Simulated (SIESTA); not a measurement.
# A short convergence ladder for NiSi2 (Fm-3m, 3 atoms in the cell)

```
CELL_PARAMETERS angstrom
      0.00000     2.69688     2.69688
      2.69688     0.00000     2.69688
      2.69688     2.69688     0.00000
ATOMIC_POSITIONS crystal
  Si 0.25000 0.25000 0.25000
  Si 0.75000 0.75000 0.75000
  Ni 0.00000 0.00000 0.00000
```

Base method: GGA PBE, numerical atomic orbitals DZP, PseudoDojo PBE standard norm-conserving potentials (rewritten from UPF to PSML) in SIESTA.

Base settings: XC.functional = GGA; XC.authors = PBE; potentials = PseudoDojo PBE standard; PAO.BasisSize = DZP; PAO.EnergyShift = 0.01 Ry; MeshCutoff = 400 Ry; kgrid.MonkhorstPack = 5 5 5; OccupationFunction = MP; OccupationMPOrder = 0; ElectronicTemperature = 100 meV.

Core times come from one kind of shared machine, to one figure; runs under 30 s give none.

**The force threshold of a relaxation**

On NiSi2 (I4mm, 3 atoms in the cell): one atom moved by 0.15 angstrom.

In this ladder: MD.TypeOfRun = FIRE; MD.Steps = 40.

The mesh stays at the base's, so the ladder's end is converged at best in this setting alone.

Only quantities that move along the ladder and can be compared are tabulated.

| MD.MaxForceTol | free energy less the last step's (meV/atom) | largest force left (eV/Å) | relaxation steps | core time / last (rough) |
|---|---|---|---|---|
| 0.2 eV/Ang | 0.58 | 0.1855 | 7 | 0.3 |
| 0.1 eV/Ang | 0.02 | 0.0231 | 8 | 0.5 |
| 0.05 eV/Ang | 0.02 | 0.0231 | 8 | 0.3 |
| 0.03 eV/Ang | 0.02 | 0.0231 | 8 | 0.4 |
| 0.02 eV/Ang | 0.00 | 0.0112 | 19 | 0.8 |
| 0.01 eV/Ang | 0.00 | 0.0099 | 27 | 1 |

Coarsest MD.MaxForceTol that holds the largest force left within 0.01 eV/Å of the last step, with all finer ones: 0.02 eV/Ang; the step before is off by 0.013 eV/Å.

Coarsest MD.MaxForceTol that holds the free energy within 0.05 meV/atom of the last step, with all finer ones: 0.1 eV/Ang; the step before is off by 0.58 meV/atom.

On the base run: the starting cell has typed, rounded lattice constants, without a prior relaxation at this level. Its lattice was rescaled by up to half a per cent. Spin polarisation is off. Values carry the incompleteness of an atom-centred basis. In the base run, with a pressure of about 4 GPa the cell is away from its equilibrium volume at this level.

Left out of this page: 3 runs of the series failed or unconverged.
